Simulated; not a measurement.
Start from TiC in the rock salt structure (space group Fm-3m, No. 225; a = 4.333 Å; relaxed with 0.1 eV smearing). Axes: x, y, z lie along the cube axes.

Calculations: unnamed code, PBE, PAW, cutoff 420 eV, no spin-orbit coupling.

Strains are applied to the cell and any free atomic positions relax; under biaxial strain the out-of-plane vector relaxes too.

One change was made to it. Results:

| quantity | base | after |
|---|---|---|
| volume per atom | 10.17 Å³ | 9.94 Å³ |
| pressure (mean of the normal stresses, compression positive) | 0.0 GPa | 6.2 GPa |

Question: What was done to the base?
A) biaxial strain −3.00 %, plane normal [001], relaxed out of plane
B) biaxial strain −1.50 %, plane normal [001], relaxed out of plane
C) biaxial strain −2.50 %, plane normal [001], relaxed out of plane
D) biaxial strain +1.00 %, plane normal [001], relaxed out of plane

Answer: B, biaxial strain −1.50 %, plane normal [001], relaxed out of plane. For comparison, the pressure in the other runs: biaxial strain −2.50 %, plane normal [001], relaxed out of plane gives 11.0 GPa; biaxial strain +1.00 %, plane normal [001], relaxed out of plane gives -3.6 GPa; biaxial strain −3.00 %, plane normal [001], relaxed out of plane gives 13.7 GPa.

No phonon test of stability was made. The final runs are not spin-polarised.
